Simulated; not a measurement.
Adsorption energy and surface dipole of O2 on the (0001) surface of wurtzite GaN (2x2 with 3 H on 4 top atoms; a constructed slab, bottom: 3 H on 4 bottom sites), one in a cell of 36 Å², started at the site 'top H', worked from the runs' numbers; total energies count from the potentials' own zero.

Host crystal: wurtzite GaN, with a band gap (PBE, scalar-relativistic without spin-orbit coupling).

The numbers are results of PBE with D3(BJ) dispersion (plane waves to 420 eV, PAW), not measurements.

Set-up: 48 atoms, 13.8 Å thick at the start with caps and adatoms under the adsorbate (thin: gaps and levels are the slab's own); mesh 4x4x1; 0.01 eV smearing; dipole correction on; 23 atoms held, the rest relaxed; no symmetry held; spin-polarised from one start with parallel moments (other orders not tried), ending with about 2.0 μB a cell; orders that need a larger cell were not tried, no spin-orbit, no U. At the end no host atom lies within bonding distance. In D3-corrected PBE it is, or lies within 0.03 eV of, the lowest of the starts that converged.

```
quantity                                                            value
----------------------------------------------------------  -------------
slab with the adsorbate                                     -84590.384 eV
clean slab, same cell and mesh                              -83460.380 eV
reference, O2(g)                                             -1129.944 eV
area of the cell                                                 35.88 Å²
change of the step from the bottom to the top vacuum level      -0.016 eV
```

Q: What is the adsorption energy against this reference?

A: E(slab + adsorbate) − E(slab) − E(reference) = -0.06 eV, so in this state the adsorbate is more stable than in the reference, at a coverage of 2.79 a nm².
